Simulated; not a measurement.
Starting geometry of a relaxation of a model of amorphous Hf$_{10}$Si$_{10}$O$_{40}$, as a machine-learned potential (CHGNet) left it. It is a model cell: composition and starting density were chosen by hand, and all elements were melted together.

```
CELL_PARAMETERS angstrom
      9.40660     0.00000     0.00000
      0.00000     9.40660     0.00000
      0.00000     0.00000     9.40660
ATOMIC_POSITIONS crystal
  Hf 0.35432 0.19684 0.85283
  Hf 0.00730 0.83460 0.63220
  Hf 0.47281 0.81454 0.92527
  Hf 0.70145 0.93463 0.16132
  Hf 0.18850 0.38339 0.12176
  Hf 0.32577 0.87256 0.42010
  Hf 0.93931 0.18363 0.37789
  Hf 0.13422 0.59367 0.86390
  Hf 0.00407 0.69103 0.24738
  Hf 0.98692 0.16072 0.73889
  Si 0.72491 0.77599 0.48532
  Si 0.68922 0.27916 0.80179
  Si 0.86747 0.83547 0.92088
  Si 0.37979 0.37859 0.55309
  Si 0.47431 0.60313 0.23071
  Si 0.42173 0.11585 0.18275
  Si 0.58248 0.00847 0.65119
  Si 0.62050 0.33951 0.32190
  Si 0.07882 0.46431 0.51797
  Si 0.59060 0.56438 0.68151
  O  0.47339 0.99871 0.79259
  O  0.57221 0.68537 0.79928
  O  0.70275 0.88337 0.94265
  O  0.67867 0.15297 0.67483
  O  0.51781 0.71043 0.10239
  O  0.20253 0.85496 0.59099
  O  0.42429 0.69432 0.36860
  O  0.22144 0.40282 0.90129
  O  0.66885 0.82367 0.33163
  O  0.56862 0.20204 0.22443
  O  0.34071 0.50028 0.18894
  O  0.15861 0.12321 0.83718
  O  0.00724 0.52145 0.37227
  O  0.55217 0.26917 0.90279
  O  0.08377 0.58432 0.64580
  O  0.42711 0.51284 0.65233
  O  0.34703 0.24430 0.65222
  O  0.84042 0.05992 0.24193
  O  0.89972 0.76523 0.45726
  O  0.32349 0.21150 0.07650
  O  0.06356 0.56499 0.07382
  O  0.84730 0.25300 0.86802
  O  0.07592 0.25912 0.24410
  O  0.69501 0.43503 0.72656
  O  0.48361 0.98207 0.51655
  O  0.32199 0.05066 0.30285
  O  0.77805 0.31201 0.37858
  O  0.50891 0.33850 0.45119
  O  0.49539 0.98670 0.08963
  O  0.93387 0.70169 0.83090
  O  0.89766 0.81579 0.09433
  O  0.97535 0.04034 0.55186
  O  0.00538 0.31548 0.57492
  O  0.61168 0.49448 0.24450
  O  0.23961 0.42395 0.46503
  O  0.15915 0.80326 0.29081
  O  0.27535 0.73751 0.89503
  O  0.66551 0.62404 0.53624
  O  0.71247 0.88714 0.62141
  O  0.94107 0.95547 0.81684
```

Method: PBE, scalar-relativistic without spin-orbit coupling (plane waves to 420 eV, PAW). Sampling: the zone centre alone; Fermi-Dirac width 0.02 eV; no spin polarisation. The cell may change its volume and shape.

Bonds are counted up to Hf-Hf 3.34 Å, Hf-Si 2.89 Å, Hf-O 2.58 Å, Si-Si 2.60 Å, Si-O 1.92 Å, O-O 1.58 Å. Two cations that share two anions don't count as bonded, nor two that share one unless they lie closer than Hf-Hf 3.25 Å, Hf-Si 2.81 Å, Si-Si 2.38 Å.

Question: What does the relaxation do?

Answer: The energy falls by 14 meV/atom in 15 steps, and the largest force component goes from 0.39 to 0.015 eV/Å. Self-consistency was reached. The volume changes by +5.3 %, to 876.7 Å³ (the energy change holds a step of up to some meV/atom where a fresh plane-wave basis is taken at the new cell). Stress components of up to 0.0 GPa stay. Mean coordination at one set of cut-offs (metal atoms count anions alone where O, N, F or Cl are present): Hf 5.30 to 5.30, Si 4.00 to 4.00, O 2.33 to 2.33.

Question: Which 12 atoms move most, and how (Å, apart from the cell's own change and a common shift)?

Answer: 
```csv
atom,dx,dy,dz
O35,0.14,-0.26,0.19
O42,-0.23,-0.02,-0.22
O45,-0.11,-0.25,0.15
O24,-0.28,-0.01,-0.13
O36,0.04,0.09,-0.28
O48,-0.12,-0.25,-0.11
O33,0.21,0.17,0.12
O25,-0.02,-0.26,-0.13
O30,0.09,-0.28,-0.01
O44,-0.17,-0.06,-0.22
O50,0.22,0.17,0.02
O32,-0.08,0.26,0.06
```
